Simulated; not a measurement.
# Ga2O3, pressure series

Take Ga2O3 (space group C2/m, No. 12) as the base.

```xyz
10
Lattice="6.2280 -1.5416 0.0000 6.2280 1.5416 0.0000 -1.3917 0.0000 5.7101" Properties=species:S:1:pos:R:3 pbc="T T T"
Ga     0.0138     0.0000     4.5380
Ga    11.0505     0.0000     1.1722
Ga     7.7649     0.0000     1.7940
Ga     3.2994     0.0000     3.9161
O      1.8844     0.0000     0.6233
O      9.1799     0.0000     5.0869
O      1.3782     0.0000     3.2224
O      9.6861     0.0000     2.4877
O      5.8210     0.0000     1.4658
O      5.2433     0.0000     4.2444
```

Cell and atoms are relaxed at each pressure.

All numbers come from PBE, without spin-orbit coupling, earlier PAW set.

```json
[
 {"case": "base", "shortest interatomic distance": "1.858 Å", "band gap": "2.01 eV", "smallest direct gap": "2.04 eV"},
 {"case": "pressure 0.9 GPa", "shortest interatomic distance": "1.856 Å", "band gap": "2.06 eV", "smallest direct gap": "2.08 eV"},
 {"case": "pressure 2.1 GPa", "shortest interatomic distance": "1.852 Å", "band gap": "2.11 eV", "smallest direct gap": "2.14 eV"},
 {"case": "pressure 4.5 GPa", "shortest interatomic distance": "1.846 Å", "band gap": "2.22 eV", "smallest direct gap": "2.25 eV"},
 {"case": "pressure 9 GPa", "shortest interatomic distance": "1.835 Å", "band gap": "2.41 eV", "smallest direct gap": "2.44 eV"},
 {"case": "pressure 15 GPa", "shortest interatomic distance": "1.824 Å", "band gap": "2.65 eV", "smallest direct gap": "2.67 eV"},
 {"case": "pressure 22.5 GPa", "shortest interatomic distance": "1.831 Å", "band gap": "2.86 eV", "smallest direct gap": "2.87 eV"}
]
```

Load acts through the strain it causes; cell and atoms are relaxed under it. Whether these cells are dynamically stable was not tested. Between 15 and 22.5 GPa the relaxed cell changes shape abruptly within the same space group: the long axis shortens sharply while c lengthens. The last row therefore belongs to a strongly rearranged structure, not to a smooth compression of the base. No other phases were set up as starting structures.
